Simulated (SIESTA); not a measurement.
## Several settings converged on ZrB₂ (P6mm, 3 atoms in the cell)

```xyz
3
Lattice="1.5929 -2.7590 0.0000 1.5929 2.7590 0.0000 0.0000 0.0000 3.5476" Properties=species:S:1:pos:R:3 pbc="T T T"
Zr     0.0000     0.0000     0.0500
B      1.5929     0.9197     1.7738
B      1.5929    -0.9197     1.7738
```

Base method: SIESTA 5.4.2 with GGA PBE, numerical atomic orbitals TZP, PseudoDojo PBE standard norm-conserving potentials (rewritten from UPF to PSML).

Base settings: XC.functional = GGA; XC.authors = PBE; potentials = PseudoDojo PBE standard; PAO.BasisSize = TZP; PAO.EnergyShift = 0.005 Ry; MeshCutoff = 400 Ry; kgrid.MonkhorstPack = 6 6 4; OccupationFunction = FD; ElectronicTemperature = 100 meV; MaxSCFIterations = 150.

Core times come from one kind of shared machine, to one figure; runs under 30 s give none.

**Shifted k-point meshes**

Only quantities that move along the ladder and can be compared are tabulated.

```tsv
kgrid.MonkhorstPack	free energy less the last step's (meV/atom)	pressure (GPa)	largest difference of a force vector from the last step's (eV/Å)	core time / last (rough)
2 2 2 shifted by 0.5 0.5 0.5	-101.51	-3.04	1.495	1.0
3 3 3 shifted by 0.5 0.5 0.5	27.29	-2.38	0.403	0.8
5 5 4 shifted by 0.5 0.5 0.5	-9.38	-3.14	0.046	1
8 8 7 shifted by 0.5 0.5 0.5	0.00	-2.96	0.000	1
```

Coarsest kgrid.MonkhorstPack that holds the forces within 0.02 eV/Å: not settled: the last two steps still differ by 0.046 eV/Å, over half the tolerance, so the ladder does not show it.

Coarsest kgrid.MonkhorstPack that holds the pressure within 0.5 GPa of the last step, with all finer ones: 5 5 4 shifted by 0.5 0.5 0.5; the step before is off by 0.58 GPa.

Coarsest kgrid.MonkhorstPack that holds the free energy within 5 meV/atom: not settled: the last two steps still differ by 9.4 meV/atom, over half the tolerance, so the ladder does not show it.

**The k-point mesh at a smearing width of 0.3 eV**

In this ladder: ElectronicTemperature = 300 meV.

Only quantities that move along the ladder and can be compared are tabulated.

```csv
kgrid.MonkhorstPack,free energy less the last step's (meV/atom),pressure (GPa),largest difference of a force vector from the last step's (eV/Å),core time / last (rough)
4 4 3,13.45,-2.60,0.030,0.8
6 6 5,5.55,-2.44,0.015,1
7 7 6,0.64,-2.63,0.008,0.8
11 11 8,0.00,-2.64,0.000,1
```

Coarsest kgrid.MonkhorstPack that holds the free energy within 5 meV/atom of the last step, with all finer ones: 7 7 6; the step before is off by 5.5 meV/atom.

Coarsest kgrid.MonkhorstPack that holds the pressure within 0.1 GPa of the last step, with all finer ones: 7 7 6; the step before is off by 0.20 GPa.

On the base run: the starting cell has typed, rounded lattice constants, without a prior relaxation at this level. Its lattice was rescaled by up to half a per cent. One atom was moved a little off its site on purpose. Values carry the incompleteness of an atom-centred basis. Without a gap this mesh is coarse (it stands for a supercell whose shortest vector is 14 Å).
